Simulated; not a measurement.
SiC, element substitutions

Base system: SiC in the wurtzite structure (space group P6_3mc, No. 186; a = 3.076 Å, c = 5.048 Å).

Each row replaces one element on all its sites; cell and atoms are relaxed.

Levels (PAW): PBEsol (420 eV, scalar-relativistic without spin-orbit coupling); r2SCAN (500 eV, no spin-orbit coupling).

Band gaps by level, all at the geometries relaxed with PBEsol:

```csv
case,PBEsol,r2SCAN
base,2.12 eV,2.65 eV
C → Ge,0.35 eV,0.65 eV
C → Be,zero,zero
```

Single points use the geometry relaxed with PBEsol. Stability against distortions was not tested. As relaxed here, BeSi is a hypothetical phase, not in the database extracts checked. For SiGe in this form, whether it has been made was not checked. The final runs are not spin-polarised. BeSi (to P6_3/mmc) changed shape or symmetry markedly on relaxing and may have left the parent's structure type.
